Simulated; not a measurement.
Base system: SnO₂ in the rutile structure (space group P4_2/mnm, No. 136; a = 4.828 Å, c = 3.238 Å). Axes: x, y, z lie along a, b, c of the conventional cell.

Now apply this change: uniaxial stress, 1 GPa compression along z, with the cell and atoms free to relax against it.

Levels (PAW, earlier PAW set): PBE (420 eV, scalar-relativistic without spin-orbit coupling); r2SCAN (500 eV, scalar-relativistic without spin-orbit coupling); HSE06 (420 eV, no spin-orbit coupling); PBE+SOC (420 eV, noncollinear with spin-orbit coupling).

One geometry, relaxed with PBE, under each level:

Notes on the quantities. electron mass: principal values.

The valence-band top lists the three highest levels at Γ (Kramers pairs under SOC), from the VBM.

| level | band gap | lowest conduction level above the VBM at special points | valence-band top at Γ | electron mass | pressure |
|---|---|---|---|---|---|
| PBE | 0.71 eV | Γ 0.71 eV; X 3.90 eV; M 4.31 eV; A 4.37 eV | 0.00, -0.74, -0.74 eV | 0.16, 0.17, 0.17 mₑ (at Γ) | 0.33 GPa |
| r2SCAN | 1.37 eV | Γ 1.37 eV; X 4.58 eV; M 5.01 eV; A 5.14 eV | – | – | -7.39 GPa |
| HSE06 | (withheld) | (withheld) | – | – | – |
| PBE+SOC | 0.72 eV | Γ 0.72 eV; X 3.90 eV; M 4.32 eV; A 4.37 eV | 0.00, -0.73, -0.75 eV | 0.16, 0.17, 0.17 mₑ (at Γ) | 0.30 GPa |

**Question.** Give the withheld HSE06 results.

**Answer.** 
- HSE06, band gap: 2.40 eV
- HSE06, lowest conduction level above the VBM at special points: Γ 2.40 eV; X 5.75 eV; M 6.24 eV

Single points use the geometry relaxed with PBE. Their cutoffs differ, which shifts pressures a little. Differences between runs with and without spin-orbit coupling are approximate. Load acts through the strain it causes; cell and atoms are relaxed under it. Effective masses come from finite differences of ±0.01 Å⁻¹. Beyond what the load breaks, stability against distortions was not tested.
